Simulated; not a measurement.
Cell of hBN-covered Co-slab on MoSe2 (a run towards one local minimum of the spacing) (MoSe2 trigonal-prismatic (1H); the planes next to the gap being Se below and B/N above; layers strained to one cell; started ferromagnetic), atoms relaxed in a fixed cell:

```xyz
54
Lattice="6.5646 0.0000 0.0000 -3.2823 5.6851 0.0000 0.0000 0.0000 32.4600" Properties=species:S:1:pos:R:3 pbc="T T T"
Se     1.6426     0.9467     8.7636
Se     0.0000     3.7901     8.7626
Se     4.9234     0.9491     8.7636
Se     3.2809     3.7892     8.7636
Mo     0.0017     1.8952    10.4374
Mo    -1.6418     4.7360    10.4374
Mo     3.2823     1.8950    10.4399
Mo     1.6401     4.7390    10.4374
Se     1.6407     0.9435    12.1103
Se     0.0000     3.7901    12.1113
Se     4.9271     0.9492    12.1103
Se     3.2790     3.7924    12.1103
N      0.0000     0.0000    15.3258
N     -0.4691     2.4358    15.3288
N     -0.9382     4.8734    15.3288
N      1.8759     1.6253    15.3509
N      1.4073     4.0609    15.3288
N      4.2191     0.8119    15.3509
N      3.7519     3.2479    15.3509
B      1.4062     0.2705    15.4501
B      0.9372     2.7081    15.4515
B      0.4684     5.1426    15.4515
B      3.2823     1.8950    15.4750
B      2.8135     4.3320    15.4501
B      5.6272     1.0825    15.4501
B     -1.4056     3.5194    15.4515
Co     0.0000     0.0000    17.4701
Co    -0.4687     2.4363    17.4708
Co    -0.9380     4.8729    17.4708
Co     1.8748     1.6244    17.4752
Co     1.4068     4.0610    17.4708
Co     4.2204     0.8114    17.4752
Co     3.7517     3.2492    17.4752
Co     0.4682     1.3535    19.4016
Co     0.0000     3.7901    19.4007
Co     2.8133     0.5413    19.4027
Co     2.3444     2.9780    19.4027
Co     1.8760     5.4138    19.4016
Co     4.6891     2.1658    19.4027
Co    -2.3442     4.6028    19.4016
Co     0.0000     0.0000    21.4324
Co    -0.4689     2.4365    21.4322
Co    -0.9378     4.8729    21.4322
Co     1.8756     1.6243    21.4321
Co     1.4067     4.0608    21.4322
Co     4.2201     0.8122    21.4321
Co     3.7512     3.2486    21.4321
Co     0.4689     1.3536    23.3800
Co     0.0000     3.7901    23.3801
Co     2.8134     0.5414    23.3800
Co     2.3445     2.9779    23.3800
Co     1.8756     5.4144    23.3800
Co     4.6890     2.1657    23.3800
Co    -2.3445     4.6022    23.3800
```
Starting moments (μB, in the order of the record's atoms Se Se Se Se Mo Mo Mo Mo Se Se Se Se N N N N N N N B B B B B B B Co Co Co Co Co Co Co Co Co Co Co Co Co Co Co Co Co Co Co Co Co Co Co Co Co Co Co Co): 0.0 0.0 0.0 0.0 0.0 0.0 0.0 0.0 0.0 0.0 0.0 0.0 0.0 0.0 0.0 0.0 0.0 0.0 0.0 0.0 0.0 0.0 0.0 0.0 0.0 0.0 1.7 1.7 1.7 1.7 1.7 1.7 1.7 1.7 1.7 1.7 1.7 1.7 1.7 1.7 1.7 1.7 1.7 1.7 1.7 1.7 1.7 1.7 1.7 1.7 1.7 1.7 1.7 1.7.

Computed with PBE+D3(BJ) (plane waves to 420 eV, PAW). Scalar-relativistic, without spin–orbit coupling. Its k-point mesh 6×6×1, Fermi–Dirac width 0.05 eV. A dipole correction is on.

Q: Give the plane-averaged electrostatic potential energy of an electron along the normal (the smooth PAW potential), about its mean over the cell, from 5 Å under the lowest atom to 5 Å over the highest.

A: 
```json
[
 {"z (Å)": "3.895", "V (eV)": "6.48"},
 {"z (Å)": "4.184", "V (eV)": "6.48"},
 {"z (Å)": "4.472", "V (eV)": "6.48"},
 {"z (Å)": "4.761", "V (eV)": "6.48"},
 {"z (Å)": "5.049", "V (eV)": "6.48"},
 {"z (Å)": "5.194", "V (eV)": "6.48"},
 {"z (Å)": "5.482", "V (eV)": "6.48"},
 {"z (Å)": "5.771", "V (eV)": "6.48"},
 {"z (Å)": "6.059", "V (eV)": "6.47"},
 {"z (Å)": "6.348", "V (eV)": "6.44"},
 {"z (Å)": "6.636", "V (eV)": "6.39"},
 {"z (Å)": "6.925", "V (eV)": "6.26"},
 {"z (Å)": "7.213", "V (eV)": "5.95"},
 {"z (Å)": "7.502", "V (eV)": "5.22"},
 {"z (Å)": "7.790", "V (eV)": "3.39"},
 {"z (Å)": "7.935", "V (eV)": "1.58"},
 {"z (Å)": "8.223", "V (eV)": "-1.76"},
 {"z (Å)": "8.512", "V (eV)": "-3.06"},
 {"z (Å)": "8.800", "V (eV)": "-3.54"},
 {"z (Å)": "9.089", "V (eV)": "-3.82"},
 {"z (Å)": "9.377", "V (eV)": "-4.04"},
 {"z (Å)": "9.666", "V (eV)": "-4.97"},
 {"z (Å)": "9.954", "V (eV)": "-9.80"},
 {"z (Å)": "10.243", "V (eV)": "-14.68"},
 {"z (Å)": "10.531", "V (eV)": "-15.55"},
 {"z (Å)": "10.676", "V (eV)": "-14.16"},
 {"z (Å)": "10.964", "V (eV)": "-8.95"},
 {"z (Å)": "11.253", "V (eV)": "-4.67"},
 {"z (Å)": "11.541", "V (eV)": "-4.05"},
 {"z (Å)": "11.830", "V (eV)": "-3.80"},
 {"z (Å)": "12.118", "V (eV)": "-3.51"},
 {"z (Å)": "12.407", "V (eV)": "-2.97"},
 {"z (Å)": "12.695", "V (eV)": "-1.45"},
 {"z (Å)": "12.984", "V (eV)": "2.09"},
 {"z (Å)": "13.273", "V (eV)": "4.61"},
 {"z (Å)": "13.417", "V (eV)": "5.15"},
 {"z (Å)": "13.705", "V (eV)": "5.60"},
 {"z (Å)": "13.994", "V (eV)": "5.47"},
 {"z (Å)": "14.282", "V (eV)": "4.61"},
 {"z (Å)": "14.571", "V (eV)": "2.14"},
 {"z (Å)": "14.859", "V (eV)": "-6.01"},
 {"z (Å)": "15.148", "V (eV)": "-18.79"},
 {"z (Å)": "15.437", "V (eV)": "-23.66"},
 {"z (Å)": "15.725", "V (eV)": "-16.00"},
 {"z (Å)": "16.014", "V (eV)": "-3.98"},
 {"z (Å)": "16.158", "V (eV)": "-0.64"},
 {"z (Å)": "16.446", "V (eV)": "1.04"},
 {"z (Å)": "16.735", "V (eV)": "-2.52"},
 {"z (Å)": "17.023", "V (eV)": "-10.83"},
 {"z (Å)": "17.312", "V (eV)": "-17.29"},
 {"z (Å)": "17.601", "V (eV)": "-17.57"},
 {"z (Å)": "17.889", "V (eV)": "-11.35"},
 {"z (Å)": "18.178", "V (eV)": "-2.76"},
 {"z (Å)": "18.466", "V (eV)": "0.71"},
 {"z (Å)": "18.755", "V (eV)": "-4.35"},
 {"z (Å)": "18.899", "V (eV)": "-8.78"},
 {"z (Å)": "19.187", "V (eV)": "-16.34"},
 {"z (Å)": "19.476", "V (eV)": "-18.08"},
 {"z (Å)": "19.765", "V (eV)": "-12.96"},
 {"z (Å)": "20.053", "V (eV)": "-4.13"},
 {"z (Å)": "20.342", "V (eV)": "1.35"},
 {"z (Å)": "20.630", "V (eV)": "-0.39"},
 {"z (Å)": "20.919", "V (eV)": "-8.41"},
 {"z (Å)": "21.207", "V (eV)": "-16.16"},
 {"z (Å)": "21.496", "V (eV)": "-18.16"},
 {"z (Å)": "21.640", "V (eV)": "-16.50"},
 {"z (Å)": "21.929", "V (eV)": "-9.05"},
 {"z (Å)": "22.217", "V (eV)": "-1.03"},
 {"z (Å)": "22.506", "V (eV)": "0.36"},
 {"z (Å)": "22.794", "V (eV)": "-6.13"},
 {"z (Å)": "23.083", "V (eV)": "-14.51"},
 {"z (Å)": "23.371", "V (eV)": "-18.18"},
 {"z (Å)": "23.660", "V (eV)": "-14.89"},
 {"z (Å)": "23.948", "V (eV)": "-6.46"},
 {"z (Å)": "24.237", "V (eV)": "1.50"},
 {"z (Å)": "24.381", "V (eV)": "3.60"},
 {"z (Å)": "24.670", "V (eV)": "5.62"},
 {"z (Å)": "24.958", "V (eV)": "6.59"},
 {"z (Å)": "25.247", "V (eV)": "7.06"},
 {"z (Å)": "25.535", "V (eV)": "7.29"},
 {"z (Å)": "25.824", "V (eV)": "7.40"},
 {"z (Å)": "26.112", "V (eV)": "7.45"},
 {"z (Å)": "26.401", "V (eV)": "7.48"},
 {"z (Å)": "26.689", "V (eV)": "7.49"},
 {"z (Å)": "26.978", "V (eV)": "7.49"},
 {"z (Å)": "27.122", "V (eV)": "7.50"},
 {"z (Å)": "27.411", "V (eV)": "7.50"},
 {"z (Å)": "27.699", "V (eV)": "7.50"},
 {"z (Å)": "27.988", "V (eV)": "7.50"},
 {"z (Å)": "28.276", "V (eV)": "7.50"}
]
```
